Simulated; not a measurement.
Slip on the {100} and {110} planes of Al (fcc); the close-packed planes, on which fcc metals usually slip, are not included

All values below come from PBE (plane waves to 420 eV, PAW).

Tilted periodic cells with one fault, atoms relaxed along the normal alone, height of the stack held; peaks read from 12 points a line.

Spin-orbit coupling is left out.

```
plane, cut and direction           highest fault energy (J/m²)
---------------------------------  ---------------------------
{100}, gap 2.02 Å, along <100>                      (withheld)
{110}, gap 1.43 Å, along 1/2<110>                         0.45
{110}, gap 1.43 Å, along <001>                            0.98
{100}, gap 2.02 Å, along 1/2<110>                   (withheld)
```

### Question
Some entries are withheld; supply them.

### Answer

- {100}, gap 2.02 Å, along <100>, highest fault energy (J/m²): 0.79
- {100}, gap 2.02 Å, along 1/2<110>, highest fault energy (J/m²): 0.39
